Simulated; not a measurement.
Start from KI in the rock salt structure (space group Fm-3m, No. 225; a = 7.1813 Å).

(Cell as relaxed with PBE.)

Levels (PAW): PBE (420 eV, without spin-orbit coupling); r2SCAN (500 eV, spin-orbit coupling left out).

Each level relaxes its own structure.

| base | PBE | r2SCAN |
|---|---|---|
| volume per atom | 46.29 Å³ | 44.58 Å³ |
| lattice parameter a | 7.181 Å | 7.092 Å |
| band gap | 3.86 eV | 4.58 eV |

One thing is altered: a hydrostatic pressure of 7 GPa.

```csv
quantity,PBE,r2SCAN
electron mass,"1.2 mₑ along k, 0.35 mₑ across (at X)","1.2 mₑ along k, 0.34 mₑ across (at X)"
"valley order (the lowest conduction-band minima on the path, energy above the VBM, named in the base's zone)",X along ⟨100⟩ 4.33 eV; Γ 4.71 eV,X along ⟨100⟩ 4.75 eV; Γ 5.47 eV
"hole mass (degenerate bands, along [100])","0.32, 1.9, 1.9 mₑ (at Γ)","0.33, 1.8, 1.8 mₑ (at Γ)"
```

Both order the valleys alike. Neither level is exact; r2SCAN is the comparison here, not a measurement.

Spin-orbit coupling, missing from the scalar runs, can matter with I. Load acts through the strain it causes; cell and atoms are relaxed under it. Masses are band curvatures over ±0.01 Å⁻¹ around the edge. Along k means along the line from Γ to the band edge. No phonon test of stability was made. Real KI changes to the CsCl structure well below 7 GPa, so the compressed rock salt cell is hypothetical; no other phases were tried under pressure.
